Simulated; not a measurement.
The reference is InSb in the zinc blende structure (space group F-43m, No. 216; a = 6.556 Å). Axes: x, y, z lie along the cube axes.

Now apply this change: tensile biaxial strain of 0.57 % in the plane normal to [001], as in epitaxy on a mismatched substrate; the out-of-plane cell vector and the atoms relax.

Levels (PAW): r2SCAN (500 eV, without spin-orbit coupling); HSE06 (420 eV, no spin-orbit coupling).

The geometry is relaxed with r2SCAN.

| Item | Value |
|---|---|
| r2SCAN band gap | zero |

With HSE06 at the same geometry, the band gap goes from zero to 0.19 eV.

Single points use the geometry relaxed with r2SCAN. The hybrid gap comes from the SCF mesh plus the semilocal run's edge points and a few special points and is an upper bound. Spin-orbit coupling, missing from the scalar runs, can matter with Sb. Whether these cells are dynamically stable was not tested. All final runs are without spin polarisation. Gaps under 0.05 eV, about the width of the smearing, are given as zero. A zero or small gap of InSb can be the functional's error rather than a property of the material.
